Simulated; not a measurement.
# N on the 1x1 (100) surface of rock-salt TiC (cut with top plane C + Ti), one in a 2x1 cell, started at the site 'bridge C-Ti (span 2.2 Å)'

Host crystal: rock-salt TiC, a metal or without a clear band gap (PBE).

Method: PBE (plane waves to 420 eV, PAW).

Set-up: 17 atoms, 6.6 Å thick at the start under the adsorbate (thin: gaps and levels are the slab's own); mesh 5x10x1; 0.1 eV smearing; dipole correction on; 8 atoms held, the rest relaxed; no symmetry held; no spin, no spin-orbit, no U, no dispersion correction. At the end it is bonded to C + 2 Ti. In PBE it is, or lies within 0.03 eV of, the lowest of the starts that converged.

```
Property                                                                                                                                                 Value
---------------------------------------------------------------------------------------------  ---------------------------------------------------------------
energy of the end state, in which the adsorbate paired with a surface C atom, against ½ N2(g)                                                        -0.018 eV
work function of the top face                                                                                                                          5.18 eV
change of the work function                                                                                                                            0.73 eV
change of the step from the bottom to the top vacuum level, against the clean slab                                                                     0.72 eV
energy released by relaxation                                                                                                                          4.78 eV
height of the binding atom over the mean of the host atoms within 0.3 Å of the top one                                                                 1.208 Å
largest move of a host atom                                                                                                                             0.15 Å
note                                                                                           in the relaxation the adsorbate left its starting site by 0.8 Å
cost                                                                                                                    about 19 core-minutes (a rough figure)
```

A negative adsorption energy means that the adsorbate is more stable on the surface than in its reference.
